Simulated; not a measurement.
Given:

```xyz
2
Lattice="0.0000 2.8850 2.8850 2.8850 0.0000 2.8850 2.8850 2.8850 0.0000" Properties=species:S:1:pos:R:3 pbc="T T T"
P      4.3275     4.3275     4.3275
In     0.0000     0.0000     0.0000
```

No spin polarisation.

Computed with r2SCAN (PAW; 500 eV plane waves; spin-orbit coupling left out). Settings: 10×10×10 k-points, 0.05 eV Fermi–Dirac smearing.

Q: Estimate the band gap.

A: 1.44 eV.

Q: What is the computed pressure?

A: 5.64 GPa.

Q: Estimate the width of the top valence band.

A: 3.23 eV.

Q: What hole mass (degenerate bands, along [100]) does the calculation give?

A: 0.096, 0.40, 0.40 mₑ.

Effective masses come from finite differences of ±0.01 Å⁻¹. Semilocal Kohn–Sham gaps tend to fall short of experiment. Relaxations keep the symmetry of their start, so a distortion to a lower symmetry or another phase is not found.
